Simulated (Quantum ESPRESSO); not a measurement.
## Worked example: self-consistent single point of Co₃O₄F₂ (C2/m, 18 atoms in the cell) in Quantum ESPRESSO

Level of theory: PBEsol, PSlibrary PAW (PBE) pseudopotentials (plane waves; Quantum ESPRESSO 7.5).

Input as run:

```fortran
&control
   calculation = 'scf'
   prefix = 'Co3(O2F)2'
   outdir = './out'
   pseudo_dir = './'
   verbosity = 'high'
   tprnfor = .true.
   tstress = .true.
/
&system
   ibrav = 0
   nat = 18
   ntyp = 4
   ecutwfc = 55
   ecutrho = 330
   occupations = 'smearing'
   smearing = 'cold'
   degauss = 0.0099958
   nspin = 2
   starting_magnetization(2) = 0.333
   input_dft = 'pbesol'
/
&electrons
   conv_thr = 1.0d-10
   mixing_beta = 0.3
/
ATOMIC_SPECIES
Co1   58.9332  Co.pbe-n-kjpaw_psl.1.0.0.UPF
Co2   58.9332  Co.pbe-n-kjpaw_psl.1.0.0.UPF
O     15.9990  O.pbe-n-kjpaw_psl.0.1.UPF
F     18.9984  F.pbe-n-kjpaw_psl.1.0.0.UPF
ATOMIC_POSITIONS crystal
Co1   0.3376300000    0.3376300000    0.8316100000
Co1   0.6623700000    0.6623700000    0.1683900000
Co2   0.3156200000    0.3156200000    0.3352300000
Co2   0.6843800000    0.6843800000    0.6647700000
Co2   0.0000000000    0.0000000000    0.0000000000
Co2   0.0000000000    0.0000000000    0.5000000000
O     0.0231700000    0.6334300000    0.3372300000
O     0.9768300000    0.3665700000    0.6627700000
O     0.3665700000    0.9768300000    0.6627700000
O     0.6334300000    0.0231700000    0.3372300000
O     0.6956600000    0.3043400000    0.0000000000
O     0.3043400000    0.6956600000    0.0000000000
O     0.9102600000    0.9102600000    0.7065800000
O     0.0897400000    0.0897400000    0.2934200000
F     0.2401600000    0.2401600000    0.0242400000
F     0.7598400000    0.7598400000    0.9757600000
F     0.5602000000    0.5602000000    0.3573900000
F     0.4398000000    0.4398000000    0.6426100000
K_POINTS automatic
4 4 3  0 0 0
CELL_PARAMETERS angstrom
   4.4053550000    -3.0243550000     0.0000000000
   4.4053550000     3.0243550000     0.0000000000
  -2.7420930000     0.0000000000     6.4807740000
```

Log, with long lists cut:

```
     file Co.pbe-n-kjpaw_psl.1.0.0.UPF: wavefunction(s)  4S 3D renormalized
     file Co.pbe-n-kjpaw_psl.1.0.0.UPF: wavefunction(s)  4S 3D renormalized
     file O.pbe-n-kjpaw_psl.0.1.UPF: wavefunction(s)  2P renormalized
     file F.pbe-n-kjpaw_psl.1.0.0.UPF: wavefunction(s)  2S 2P renormalized

     Message from routine setup:
     using ibrav=0 with symmetry is DISCOURAGED, use correct ibrav instead
     G-vector sticks info
     --------------------
     sticks:   dense  smooth     PW     G-vecs:    dense   smooth      PW
     Sum        2505    1657    471               117989    64173    9677

     bravais-lattice index     =            0
     lattice parameter (alat)  =      10.0979  a.u.
     unit-cell volume          =    1165.3789 (a.u.)^3
     number of atoms/cell      =           18
     number of atomic types    =            4
     number of electrons       =       130.00
     number of Kohn-Sham states=           78
     kinetic-energy cutoff     =      55.0000  Ry
     charge density cutoff     =     330.0000  Ry
     scf convergence threshold =      1.0E-10
     mixing beta               =       0.3000
     number of iterations used =            8  plain     mixing
     Exchange-correlation= PBESOL
                           (   1   4  10   8   0   0   0)

     crystal axes: (cart. coord. in units of alat)
               a(1) = (   0.824420  -0.565979   0.000000 )
               a(2) = (   0.824420   0.565979   0.000000 )
               a(3) = (  -0.513156   0.000000   1.212814 )

     reciprocal axes: (cart. coord. in units 2 pi/alat)
               b(1) = (  0.606487 -0.883425  0.256612 )
               b(2) = (  0.606487  0.883425  0.256612 )
               b(3) = ( -0.000000  0.000000  0.824528 )

     ./Co.pbe-n-kjpaw_psl.1.0.0.UPF
     Pseudo is Projector augmented-wave + core cor, Zval =  9.0
     Shape of augmentation charge: PSQ
   [... lines left out ...]
        k(    5) = (   0.1516218   0.2208563  -0.2106898), wk =   0.0833333
        k(    6) = (  -0.3032436  -0.4417126  -0.1283060), wk =   0.0416667
        k(    7) = (  -0.3032436  -0.4417126   0.1465368), wk =   0.0833333
        k(    8) = (   0.3032436   0.0000000   0.1283060), wk =   0.0416667
        k(    9) = (   0.3032436   0.0000000   0.4031488), wk =   0.0416667
        k(   10) = (   0.3032436   0.0000000  -0.1465368), wk =   0.0416667
        k(   11) = (  -0.1516218  -0.6625689  -0.0641530), wk =   0.0833333
        k(   12) = (  -0.1516218  -0.6625689   0.2106898), wk =   0.0833333
        k(   13) = (  -0.1516218  -0.6625689  -0.3389958), wk =   0.0833333
        k(   14) = (   0.0000000  -0.4417126   0.0000000), wk =   0.0416667
        k(   15) = (   0.0000000  -0.4417126   0.2748428), wk =   0.0833333
        k(   16) = (  -0.6064872   0.0000000  -0.2566120), wk =   0.0208333
        k(   17) = (  -0.6064872   0.0000000   0.0182308), wk =   0.0416667

     Dense  grid:   117989 G-vectors     FFT dimensions: (  60,  60,  80)

     Smooth grid:    64173 G-vectors     FFT dimensions: (  48,  48,  64)

     Initial potential from superposition of free atoms

     starting charge     129.9983, renormalised to     130.0000
     Self-consistent Calculation

     iteration #  1     ecut=    55.00 Ry     beta= 0.30
     Davidson diagonalization with overlap

---- Real-time Memory Report at c_bands before calling an iterative solver
           486 MiB given to the printing process from OS
           467 MiB allocation reported by mallinfo(arena+hblkhd)
------------------
     ethr =  1.00E-02,  avg # of iterations =  2.0

     total energy              =   -1520.39811627 Ry
     estimated scf accuracy    <       4.89468219 Ry

     total magnetization       =    11.40 Bohr mag/cell
     absolute magnetization    =    11.61 Bohr mag/cell

     iteration #  2     ecut=    55.00 Ry     beta= 0.30
     Davidson diagonalization with overlap

---- Real-time Memory Report at c_bands before calling an iterative solver
           855 MiB given to the printing process from OS
           527 MiB allocation reported by mallinfo(arena+hblkhd)
------------------
     ethr =  3.77E-03,  avg # of iterations =  2.0

     total energy              =   -1519.43698562 Ry
   [... lines left out ...]
     atom   1 (R=0.144)  charge=  6.1183  magn=  0.3536
     atom   2 (R=0.144)  charge=  6.1183  magn=  0.3536
     atom   3 (R=0.142)  charge=  6.0588  magn=  1.6880
     atom   4 (R=0.142)  charge=  6.0588  magn=  1.6880
     atom   5 (R=0.142)  charge=  6.0540  magn=  1.5023
     atom   6 (R=0.142)  charge=  6.0357  magn=  0.6739
     atom   7 (R=0.142)  charge=  5.0204  magn=  0.1442
     atom   8 (R=0.142)  charge=  5.0204  magn=  0.1442
     atom   9 (R=0.142)  charge=  5.0204  magn=  0.1442
     atom  10 (R=0.142)  charge=  5.0204  magn=  0.1442
     atom  11 (R=0.142)  charge=  5.0332  magn=  0.1761
     atom  12 (R=0.142)  charge=  5.0332  magn=  0.1761
     atom  13 (R=0.142)  charge=  4.9905  magn=  0.2045
     atom  14 (R=0.142)  charge=  4.9905  magn=  0.2045
     atom  15 (R=0.144)  charge=  6.2243  magn=  0.0659
     atom  16 (R=0.144)  charge=  6.2243  magn=  0.0659
     atom  17 (R=0.144)  charge=  6.2170  magn=  0.0640
     atom  18 (R=0.144)  charge=  6.2170  magn=  0.0640
     End of self-consistent calculation

 ------ SPIN UP ------------

          k = 0.0000 0.0000 0.0000 (  8035 PWs)   bands (ev):

   -16.4507 -16.1378 -16.1198 -16.0515 -11.6674 -10.9982 -10.9557 -10.4131
   -10.3867 -10.3090 -10.1980 -10.0859  -0.6856   0.1128   0.3194   0.4257
     0.4328   0.6362   0.7400   0.9174   0.9774   1.1320   1.1916   1.4669
     1.5393   1.7764   2.0305   2.0546   2.0642   2.3792   2.6535   2.9077
     2.9866   3.1240   3.2681   3.4053   3.6121   3.7095   3.8830   4.0199
     4.3419   4.4178   4.4383   4.9032   5.0824   5.1686   5.3308   5.5211
     5.5501   5.5557   5.6499   5.6753   5.7775   5.7949   6.0581   6.1713
     6.2402   6.2460   6.2557   6.2828   6.5990   6.6487   6.7514   6.7695
     6.7710   6.8719   6.9337   7.0427   7.3998   7.5359   8.3195   8.6621
     8.6868   8.7437   8.9461   9.0120   9.8739  10.0156

     occupation numbers
     1.0000   1.0000   1.0000   1.0000   1.0000   1.0000   1.0000   1.0000
     1.0000   1.0000   1.0000   1.0000   1.0000   1.0000   1.0000   1.0000
     1.0000   1.0000   1.0000   1.0000   1.0000   1.0000   1.0000   1.0000
     1.0000   1.0000   1.0000   1.0000   1.0000   1.0000   1.0000   1.0000
     1.0000   1.0000   1.0000   1.0000   1.0000   1.0000   1.0000   1.0000
     1.0000   1.0000   1.0000   1.0000   1.0000   1.0000   1.0000   1.0000
     1.0000   1.0000   1.0000   1.0000   1.0000   1.0000   1.0000   1.0000
     1.0000   1.0000   1.0000   1.0000   1.0000   1.0000   1.0000   1.0000
     1.0000   1.0000   1.0000   1.0000   1.0462   0.4502   0.0000   0.0000
     0.0000   0.0000   0.0000   0.0000   0.0000   0.0000

          k = 0.0000 0.0000 0.2748 (  8016 PWs)   bands (ev):

   -16.3923 -16.2410 -16.0779 -16.0513 -11.5746 -11.2888 -10.7659 -10.4926
   -10.3092 -10.2918 -10.1856 -10.0986  -0.4447  -0.0839   0.2512   0.3075
     0.4968   0.6210   0.7094   0.9790   1.1146   1.2306   1.3620   1.3905
     1.6500   1.7487   1.9801   1.9871   2.1205   2.3116   2.3621   2.6148
     2.8980   3.0775   3.3048   3.3219   3.4550   3.7460   4.0519   4.3369
     4.4019   4.5539   4.5880   4.8656   4.8808   4.9671   5.0500   5.3712
   [... lines left out ...]
     the Fermi energy is     7.5455 ev
!    total energy              =   -1522.06213469 Ry
     total magnetization       =     8.57 Bohr mag/cell
     absolute magnetization    =     8.74 Bohr mag/cell
   [... lines left out ...]
     atom    6 type  2   force =     0.00000000    0.00000000    0.00000000
     atom    7 type  3   force =    -0.00569863   -0.01363560   -0.00869306
     atom    8 type  3   force =     0.00569863    0.01363560    0.00869306
     atom    9 type  3   force =     0.00569863   -0.01363560    0.00869306
     atom   10 type  3   force =    -0.00569863    0.01363560   -0.00869306
     atom   11 type  3   force =     0.00000000    0.00120473    0.00000000
     atom   12 type  3   force =    -0.00000000   -0.00120473   -0.00000000
     atom   13 type  3   force =    -0.03629844   -0.00000000    0.01265318
     atom   14 type  3   force =     0.03629844    0.00000000   -0.01265318
     atom   15 type  4   force =    -0.00790632   -0.00000000   -0.00255787
     atom   16 type  4   force =     0.00790632    0.00000000    0.00255787
     atom   17 type  4   force =    -0.00777905    0.00000000    0.00624006
     atom   18 type  4   force =     0.00777905    0.00000000   -0.00624006

     Total force =     0.075658     Total SCF correction =     0.000019

          total   stress  (Ry/bohr**3)                   (kbar)     P=     -110.49
  -0.00080967   0.00000000  -0.00021682         -119.11        0.00      -31.90
   0.00000000  -0.00088745   0.00000000            0.00     -130.55        0.00
  -0.00021682   0.00000000  -0.00055624          -31.90        0.00      -81.83

   JOB DONE.
```

The run converged in 52 iterations.

The starting cell comes from a database of computed structures (which also holds hypothetical and non-ambient phases and stackings), without a prior relaxation at this level. The magnetic order is the one reached from the typed start; others were not searched systematically. With a pressure of about -11 GPa the cell is away from its equilibrium volume at this level. The off-diagonal stress (-31.90 kbar) should not be relied on: shear stresses with PAW files have a known fault in this code.

Cost on one core of a shared machine: roughly 40 min.
